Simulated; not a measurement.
Surface: Cu(111), 3x3 cell, 3 layers, lowest layer fixed; cell 7.6 x 7.6 Å at 60°; about 4 Å thick over the host's atoms, 9 atoms held. All values below come from PBE-D3(BJ) (plane waves to 420 eV, PAW). k mesh 4 x 4 x 1. The slab states were run without spin polarisation. No Hubbard U. Slab thickness, cell and mesh are as stated and are not converged limits. Each barrier is the saddle point's height over the relaxed start (climbing-image NEB, finished by a saddle search where needed); no vibrational corrections are included. A partial Hessian shows a single imaginary mode at the top, within the atoms moved. The ends were relaxed from one prepared geometry each.

The reaction: the adsorbed fragment of H2S loses a further H (ending with Cu(3)-H(a2), Cu(12)-S(a0), Cu(21)-H(a2), Cu(24)-H(a2)). It starts from the product of an earlier step (H2S dissociates at its S-H bond, S on Cu and H on Cu (to a Cu site 2.5 Å from the first)). Bonds to break: S(a0)-H(a2). Bonds to form or keep: Cu(21)-H(a2).

Relaxed start, atoms near the reaction:

```csv
atom,x (Å),y (Å),z (Å)
Cu(0),7.562,-0.009,5.136
Cu(1),10.083,1.450,3.053
Cu(3),8.851,2.197,5.108
Cu(4),11.361,3.650,3.094
Cu(6),10.068,4.363,5.119
Cu(7),5.047,5.800,3.065
Cu(9),10.089,0.024,5.154
Cu(10),12.613,1.460,3.067
Cu(12),11.328,2.177,5.094
Cu(13),6.290,3.642,3.088
Cu(15),5.039,4.384,5.312
Cu(16),7.548,5.816,3.070
Cu(18),8.815,6.536,5.102
Cu(19),7.558,1.457,3.074
Cu(21),6.330,2.144,5.154
Cu(22),8.817,3.638,3.056
Cu(24),7.591,4.370,5.117
Cu(25),10.090,5.820,3.064
S(a0),5.997,3.211,7.102
H(a1),8.806,-0.582,6.111
H(a2),7.125,3.956,7.328
```

Is there a barrier, and what are it and the reaction energy?

Barrier 0.35 eV forward and 0.79 eV back, reaction energy -0.43 eV (the top comes from a saddle search started at the highest image of an unfinished band).

How long are the bonds that change, at the top of the path?


```
pair          start (Å)  top (Å)  end (Å)
------------  ---------  -------  -------
Cu(3)-H(a2)        3.32     3.05     1.65
Cu(12)-S(a0)       3.17     2.22     2.16
Cu(21)-H(a2)       2.94     1.76     1.79
Cu(24)-H(a2)       2.30     1.88     1.72
S(a0)-H(a2)        1.37     1.73     3.01
```
